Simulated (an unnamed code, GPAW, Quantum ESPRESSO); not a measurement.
**Code comparison for NbAs (I4_1md, 4 atoms in the cell)**

Self-consistent single point, at a second geometry (lattice scaled by 0.98). First geometry:

```
CELL_PARAMETERS angstrom
     -1.70848     1.70848     5.82059
      1.70848    -1.70848     5.82059
      1.70848     1.70848    -5.82059
ATOMIC_POSITIONS crystal
  Nb 0.74972 0.74972 0.00000
  Nb 0.49972 0.99972 0.50000
  As 0.16728 0.16728 0.00000
  As 0.91728 0.41728 0.50000
```

Shared settings, as the unnamed code writes them: kpoints.mp_grid.grid = 8 8 8; scf.occupations.method = gaussian; scf.occupations.width = 0.1 eV. Potentials and cutoffs stand in the table.

```tsv
code	model	ΔF from the first geometry (meV/atom)	pressure (GPa)	largest force (eV/Å)	cutoff
Quantum ESPRESSO	PBE, GBRV 1.5 ultrasoft (PBE) pseudopotentials	93.4	22.12	0.093	40 Ry
GPAW	PBE, GPAW PAW datasets PBE (gpaw-data 1.0.1)	86.9	21.02	0.090	600 eV
unnamed code	PBE, default PAW files	88.7	21.31	0.094	420 eV
```

On the unnamed code's run: spin polarisation is off.

The spread over the programs that give each value: ΔF from the first geometry within 6.5 meV/atom; pressure within 1.10 GPa; largest force within 0.004 eV/Å.

The unnamed code's pressure is given at a fixed set of plane waves, as the other plane-wave codes print theirs; with its correction for the finite basis it is 21.34 GPa.

The starting cell comes from a database of computed structures (which also holds hypothetical and non-ambient phases and stackings), without a prior relaxation at this level. Its lattice was rescaled by a random factor within 2.5 % of one. For this run, on top of that: lattice scaled by 0.98.

Left out of this page: ABINIT and FLEUR (with a known weakness of the program); Elk (not drawn, or without a comparable value); SIESTA (unsound by tests on forces, stress, charge or solver warnings).

Keys are those of the unnamed code.
